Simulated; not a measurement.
Base system: HgSe in the zinc blende structure (space group F-43m, No. 216; a = 6.0630 Å). Axes: x, y, z lie along the cube axes.

Computed with LDA (PAW, scalar-relativistic without spin-orbit coupling).

For the base:

The volume per atom comes out as 27.86 Å³.

The change: tensile biaxial strain of 0.42 % in the plane normal to [111], as in epitaxy on a mismatched substrate; the out-of-plane cell vector and the atoms relax.

### Question
Predict the new valley order.

### Answer
The valley order (the lowest conduction-band minima on the path, energy above the VBM, named in the base's zone) amounts to Γ 0.02 eV; L along [111] 0.89 eV; L along [1-1-1] 0.97 eV.

### Question
What happens to the energy relative to the base?

### Answer
The energy is nearly the same.

### Question
What happens to the volume per atom?

### Answer
The volume per atom increases by 0.125 Å³, from 27.86 Å³ to 27.98 Å³.

With Hg present, leaving out spin-orbit coupling can change the band edges. Whether these cells are dynamically stable was not tested. The final runs are not spin-polarised.
